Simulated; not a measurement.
Base system: a 10-atom supercell of LiTaO$_{3}$ (space group R3c, No. 161; a = 5.1910 Å, c = 13.9143 Å (hexagonal axes)) at its relaxed geometry.

Level of theory: PBE (plane waves to 420 eV, PAW, no spin-orbit coupling), earlier PAW set.

One neutral defect a cell, atoms relaxed at fixed cell.

One change was made to it. Results:

| quantity | base | after |
|---|---|---|
| pressure | 0.0 GPa | 7.5 GPa |
| largest displacement of a host atom from its site in the perfect cell | – | 0.27 Å |

**Question.** Which change produced these results?
A. O vacancy
B. O interstitial (started 1.83 Å from the nearest host atom)

**Answer.** B, O interstitial (started 1.83 Å from the nearest host atom). For comparison, the pressure in the other runs: O vacancy gives 0.3 GPa; Ta on a Li site (antisite) gives 9.0 GPa.

The perfect crystal is non-magnetic; other magnetic states of the defect cells were not ruled out. In so small a cell the defect repeats every few ångströms: this is an ordered compound, not a dilute defect. Starting moments died away, wholly or in part, for O vacancy and Ta on a Li site (antisite); another magnetic solution may exist.

The program is a code for electronic structure.
